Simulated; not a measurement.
The reference is SnO in the litharge type structure (space group P4/nmm, No. 129; a = 3.793 Å, c = 4.764 Å; layered, stacked along the Cartesian z axis).

Structures relaxed with r2SCAN+rVV10/PAW, no spin-orbit coupling.

Base:

Simulated powder pattern, Co Kα, λ = 1.79026 Å (kinematic, ideal powder, no thermal factors, no anomalous dispersion; the 10 strongest lines at most, above 2 %, up to 2θ = 90°):

| 2θ (°) | I/Imax (%) | hkl |
|---|---|---|
| 21.66 | 3.9 | (001) |
| 35.11 | 100 | (101) |
| 38.99 | 28 | (110) |
| 44.14 | 9.8 | (002) |
| 56.32 | 17 | (200) |
| 60.34 | 27 | (112) |
| 68.13 | 30 | (211) |
| 74.21 | 9.2 | (202) |
| 75.33 | 11 | (103) |
| 83.74 | 5.3 | (220) |

One thing is altered: every lattice vector is shortened by 0.80 %, atoms relaxed at fixed cell.

How do the reflections move or split?


Simulated powder pattern, Co Kα, λ = 1.79026 Å (kinematic, ideal powder, no thermal factors, no anomalous dispersion; the 10 strongest lines at most, above 2 %, up to 2θ = 90°):

| 2θ (°) | I/Imax (%) | hkl |
|---|---|---|
| 21.84 | 3.1 | (001) |
| 35.40 | 100 | (101) |
| 39.32 | 28 | (110) |
| 44.52 | 9.9 | (002) |
| 56.82 | 17 | (200) |
| 60.88 | 27 | (112) |
| 68.75 | 30 | (211) |
| 74.91 | 9.2 | (202) |
| 76.05 | 11 | (103) |
| 84.57 | 5.3 | (220) |

The indices refer to the base's conventional cell; one index is shown for lines that coincide.

The cells carry an imposed strain or load. Stability against distortions was not tested. The final runs are not spin-polarised.
